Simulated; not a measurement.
**MoSe2 under a change: Se → S**

Take MoSe2 in the 2H-MoS2 type structure (space group P6_3/mmc, No. 194; a = 3.2277 Å, c = 12.3457 Å; layered, stacked along the Cartesian z axis) as the base.

One thing is altered: S takes the place of Se on all its sites; the structure is relaxed again.

Level of theory: DFT with PBEsol-D3(BJ), PAW potentials and a 420 eV plane-wave cutoff, no spin-orbit coupling, earlier PAW set. Settings: 12×12×3 k-points, 0.05 eV Fermi–Dirac smearing.

The volume per atom drops by 2.228 Å³ to 16.34 Å³ and the density decreases by 2.15 g/cm³, from 7.57 g/cm³ to 5.42 g/cm³. The lattice parameter a falls by 0.119 Å (3.228 Å → 3.109 Å) and the c/a ratio drops by 0.059 (3.825 → 3.766). The space group is still P6_3/mmc (No. 194) and the shortest interatomic distance falls by 0.1223 Å to 2.380 Å. The band gap drops by 0.013 eV to 0.52 eV and the smallest direct gap goes up by 0.257 eV to 1.79 eV. The width of the top valence band rises by 0.35 eV, from 1.53 eV to 1.88 eV and the electron mass (principal values) changes from 0.39, 0.41, 0.58 mₑ (off the special points) to 0.44, 0.48, 0.63 mₑ (off the special points). The hole mass (principal values) changes from 0.63, 0.63, 2.1 mₑ (at Γ) to 0.50, 0.50, 1.1 mₑ (at Γ) and the valence-band top at Γ (three highest levels, from the VBM) changes from 0.00, -0.52, -1.48 eV to 0.00, -0.96, -1.60 eV.

Masses are band curvatures over ±0.01 Å⁻¹ around the edge. Stability against distortions was not tested.
